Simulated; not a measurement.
# The (310) surface of fcc Cu in its 1x1 cell, outermost plane spacing 0.57 Å in the ideal cut

Level of theory: PBE (plane waves to 420 eV, PAW).

Slab: 19 atoms, 10.3 Å thick at the start (thin: gaps and levels are the slab's own); k 10x7x1, smearing 0.1 eV, dipole-corrected; all atoms relaxed; symmetry of the start imposed; no spin, no spin-orbit, no U.

surface energy (mean of both faces): 101 meV/Å²
surface energy before relaxation: 1.66 J/m²
work function of the top face: 4.36 eV
energy released by relaxation: 0.13 eV
cost: roughly 29 core-minutes
